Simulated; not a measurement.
Take Cu in the fcc (Cu type) structure (space group Fm-3m, No. 225; a = 3.5768 Å) as the base.

The other end (x = 1) is Al in the fcc (Cu type) structure (space group Fm-3m, No. 225): 15.90 Å³/atom, gap zero.

Computed with plane-wave PAW DFT at the r2SCAN level (unnamed code 500 eV), without spin-orbit coupling.

Before the change:

```
Property                        Result
-----------------------------  -------
Shortest interatomic distance  2.529 Å
```

It is then changed as follows: a fraction x = 0.667 of the Cu sites is given to Al, ordered in a cell of 3 atoms (starting symmetry Immm) and fully relaxed.

Starting cell:

```yaml
crystal:
  lattice:
    - [0.00000, -1.93170, -1.93170]
    - [-3.86339, 0.00000, 0.00000]
    - [1.93170, 3.86339, -1.93170]
  atoms:
    - { symbol: Al, position: [0.00000, 0.00000, 0.00000] }
    - { symbol: Al, position: [0.33333, 0.33333, 0.66667] }
    - { symbol: Cu, position: [0.66667, 0.66667, 0.33333] }
```

**Question.** What does the calculation give for the mixing energy after the change?

**Answer.** The mixing energy comes out as -0.06 eV/atom (to 0.01 eV only: unlike meshes or grids).

**Question.** How does this affect the shortest interatomic distance?

**Answer.** The shortest interatomic distance rises by 0.132 Å (2.529 Å → 2.661 Å).

These are small ordered cells, not random alloys; other orderings at the same x differ. No phonon test of stability was made. The final runs are not spin-polarised.
